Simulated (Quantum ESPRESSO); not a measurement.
# Several settings converged on a (110) slab of SiC (cut from a parent of space group no. 216; 8 atoms in the cell)

```
CSi
1.0
    4.38180     0.00000     0.00000
    0.00000     3.09840     0.00000
    0.00000     0.00000    18.64760
C Si
4 4
Direct
  0.25000   0.75000   0.37538
  0.75000   0.25000   0.45846
  0.25000   0.75000   0.54154
  0.75000   0.25000   0.62462
  0.00000   0.75000   0.45846
  0.50000   0.25000   0.37538
  0.00000   0.75000   0.62462
  0.50000   0.25000   0.54154
```

Base method: LDA (PZ), GBRV 1.5 ultrasoft (LDA) pseudopotentials (plane waves; Quantum ESPRESSO 7.5).

Base settings: ecutwfc = 40 Ry; ecutrho = 200 Ry; occupations = smearing; smearing = fd; degauss = 0.0036749 Ry; potentials = {C: c_lda_v1.2.uspp.F.UPF, Si: si_lda_v1.uspp.F.UPF}; K_POINTS = automatic 3 4 1 0 0 0; conv_thr = 1e-10 Ry; mixing_beta = 0.4.

The count of work is k-points × plane waves × bands × iterations; it is no time. 

**The vacuum**

The mesh stays at the base's, so the ladder's end is converged at best in this setting alone.

Only quantities that move along the ladder and can be compared are tabulated; the gap is left out on so coarse a mesh.

```csv
vacuum between outermost atoms (Å),free energy less the last step's (meV/atom),largest difference of a force vector from the last step's (eV/Å),count of work / last
3.0,-100.55,1.757,0.22
4.0,-7.52,0.176,0.23
5.0,-2.80,0.054,0.28
6.0,-1.15,0.020,0.31
7.0,-0.42,0.007,0.34
8.0,-0.13,0.002,0.37
10.0,-0.02,0.000,0.42
14.0,0.00,0.000,0.54
20.0,0.01,0.000,0.71
30.0,0.00,0.000,1.0
```

Smallest vacuum between outermost atoms (Å) that holds the forces within 0.01 eV/Å of the last step, with all finer ones: 7.0, at 0.34 of the last step's count of work; the step before is off by 0.020 eV/Å.

Smallest vacuum between outermost atoms (Å) that holds the free energy within 1 meV/atom of the last step, with all finer ones: 7.0, at 0.34 of the last step's count of work; the step before is off by 1.1 meV/atom.

**The k-point mesh**

Only quantities that move along the ladder and can be compared are tabulated.

| K_POINTS | free energy less the last step's (meV/atom) | largest difference of a force vector from the last step's (eV/Å) | count of work / last |
|---|---|---|---|
| automatic 2 2 1 0 0 0 | 212.40 | 0.313 | 0.042 |
| automatic 2 3 1 0 0 0 | 46.66 | 0.308 | 0.045 |
| automatic 3 4 1 0 0 0 | 8.51 | 0.056 | 0.068 |
| automatic 4 5 1 0 0 0 | 4.51 | 0.042 | 0.10 |
| automatic 4 6 1 0 0 0 | 1.72 | 0.054 | 0.14 |
| automatic 5 7 1 0 0 0 | 1.36 | 0.023 | 0.15 |
| automatic 7 9 1 0 0 0 | 0.45 | 0.005 | 0.24 |
| automatic 9 12 1 0 0 0 | 0.02 | 0.003 | 0.40 |
| automatic 12 17 1 0 0 0 | -0.01 | 0.001 | 0.71 |
| automatic 14 20 1 0 0 0 | 0.00 | 0.000 | 1.0 |

Coarsest K_POINTS that holds the forces within 0.01 eV/Å of the last step, with all finer ones: automatic 7 9 1 0 0 0, at 0.24 of the last step's count of work; the step before is off by 0.023 eV/Å.

Coarsest K_POINTS that holds the free energy within 2 meV/atom of the last step, with all finer ones: automatic 4 6 1 0 0 0, at 0.14 of the last step's count of work; the step before is off by 4.5 meV/atom.

**The plane-wave cutoff**

Moved along: ecutrho.

The mesh stays at the base's, so the ladder's end is converged at best in this setting alone.

Only quantities that move along the ladder and can be compared are tabulated; the gap is left out on so coarse a mesh.

| ecutwfc | free energy less the last step's (meV/atom) | largest difference of a force vector from the last step's (eV/Å) | count of work / last |
|---|---|---|---|
| 20 Ry | 78.71 | 0.034 | 0.13 |
| 24 Ry | 16.60 | 0.006 | 0.17 |
| 28 Ry | 7.79 | 0.006 | 0.21 |
| 34 Ry | 6.71 | 0.005 | 0.28 |
| 40 Ry | 4.36 | 0.002 | 0.36 |
| 48 Ry | 2.21 | 0.002 | 0.47 |
| 60 Ry | 1.79 | 0.001 | 0.65 |
| 80 Ry | 0.00 | 0.000 | 1.0 |

Coarsest ecutwfc that holds the forces within 0.02 eV/Å of the last step, with all finer ones: 24 Ry, at 0.17 of the last step's count of work; the step before is off by 0.034 eV/Å.

State of the free energy at the end of the ladder: still drifting one way, by 2.2 meV/atom over the last two steps, so the last step is no safe reference.

On the base run: the starting cell has typed, rounded lattice constants, without a prior relaxation at this level. The slab is cut from that crystal, and its faces are unrelaxed. Its lattice was rescaled by up to half a per cent. Spin polarisation is off, though cut faces can carry moments; a gap of a slab can lie between surface states. In the base run, forces exceed 1 eV/Å.

Left out of this page: 1 run of the series outside the window shown, repeating another row's setting, or not comparable.
